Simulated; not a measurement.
```
CELL_PARAMETERS angstrom
      3.93647     0.00000     0.00000
      0.00000     3.93647     0.00000
      0.00000     0.00000    31.06050
ATOMIC_POSITIONS crystal
  Pb 0.00000 0.00000 0.01116
  O  0.50000 0.50000 0.98605
  Ti 0.50000 0.50000 0.07489
  O  0.50000 0.00000 0.06076
  O  0.00000 0.50000 0.06076
  Pb 0.00000 0.00000 0.15539
  O  0.50000 0.50000 0.13087
  Ti 0.50000 0.50000 0.21918
  O  0.50000 0.00000 0.20504
  O  0.00000 0.50000 0.20504
  Pb 0.00000 0.00000 0.29972
  O  0.50000 0.50000 0.27517
  Ti 0.50000 0.50000 0.36351
  O  0.50000 0.00000 0.34937
  O  0.00000 0.50000 0.34937
  Pb 0.00000 0.00000 0.44404
  O  0.50000 0.50000 0.41949
  Ti 0.50000 0.50000 0.50782
  O  0.50000 0.00000 0.49369
  O  0.00000 0.50000 0.49369
  Pb 0.00000 0.00000 0.58835
  O  0.50000 0.50000 0.56381
  Ti 0.50000 0.50000 0.65213
  O  0.50000 0.00000 0.63799
  O  0.00000 0.50000 0.63799
  Pb 0.00000 0.00000 0.73258
  O  0.50000 0.50000 0.70812
  Ti 0.50000 0.50000 0.79626
  O  0.50000 0.00000 0.78234
  O  0.00000 0.50000 0.78234
  Na 0.00000 0.00000 0.86627
  O  0.50000 0.50000 0.85175
  Nb 0.50000 0.50000 0.92665
  O  0.50000 0.00000 0.91752
  O  0.00000 0.50000 0.91752
```

The numbers are results of PBE (plane waves to 420 eV, PAW), not measurements. Spin–orbit coupling is left out; the runs are not spin-polarised; with elements this heavy it can move edges by tenths of an eV. Its k-point mesh 9×9×2, Fermi–Dirac width 0.05 eV.

Question: This cell holds two materials in layers. Name them, and give the strain of each one's non-polar bulk, first cubic and then held on this in-plane lattice, in plane and along the normal.

Answer: A (001) superlattice of 6 unit cells of PbTiO3 and 1 of NaNbO3 (both in the cubic perovskite type), in-plane lattice that of SrTiO3; the cell holds Pb6O21Ti6Na1Nb1 (PbTiO3 and NaNbO3 held in this type, which need not be the stable form; untilted, as the cell's symmetry holds it, where a distortion can lie lower; ending in P4mm with a mean c/a of 1.13, so no longer cubic but polar; the strains below are those of the non-polar bulk cells, not of the layers in this superlattice, which are far longer along the normal).
```
Quantity                                                                                  Result
-------------------------------------------------------------------------  ---------------------
strain of bulk PbTiO3 held on this lattice, in plane and along the normal  -0.76 %, then +0.65 %
strain of bulk NaNbO3 held on this lattice, in plane and along the normal  -1.00 %, then +0.36 %
```
